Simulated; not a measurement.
The reference is BaTiO3 (space group P4mm, No. 99; a = 3.9851 Å, c = 4.2043 Å).

The other end (x = 1) is BaCaO3 (space group P4mm, No. 99; ferromagnetic; a hypothetical phase, not in the database extracts checked): 18.41 Å³/atom, gap zero; this end may not be an ambient phase.

Level of theory: PBE (PAW; 420 eV plane waves; scalar-relativistic without spin-orbit coupling), earlier PAW set.

Ca replaces a fraction x of Ti; each row is one arrangement (x, atoms in the cell, starting space group or random), fully relaxed.

One change was made to it. Results:

| quantity | base | after |
|---|---|---|
| shortest interatomic distance | 1.811 Å | 1.925 Å |
| magnetic state | not spin-polarised | ferromagnetic |
| mixing energy (to 0.01 eV only: unlike meshes or grids) (against an end that may be hypothetical) | – | -0.04 eV/atom |
| band gap | 1.85 eV | zero |
| largest site moment | 0.00 μB | 0.42 μB |

Which of these changes matches the shifts?
A) x(Ca) = 0.5, 10 atoms, Amm2
B) x(Ca) = 0.5, 10 atoms, P4mm (arrangement B)
C) x(Ca) = 0.5, 10 atoms, P4mm (arrangement A)

A, x(Ca) = 0.5, 10 atoms, Amm2. For comparison, the shortest interatomic distance in the other runs: x(Ca) = 0.5, 10 atoms, P4mm (arrangement B) gives 1.808 Å; x(Ca) = 0.5, 10 atoms, P4mm (arrangement A) gives 1.878 Å.

The magnetic state is the one reached from the starting moments; the real material's order can differ, and small cells can't hold many antiferromagnetic ones. Each cell is one ordered arrangement of few atoms, which overstates ordering effects compared with a random alloy. Whether these cells are dynamically stable was not tested. No Hubbard U is applied, and correlation can decide whether such a compound is a metal. Spin-polarised in the final run: Ba2CaTiO6 and BaCaO3; the other runs are not.
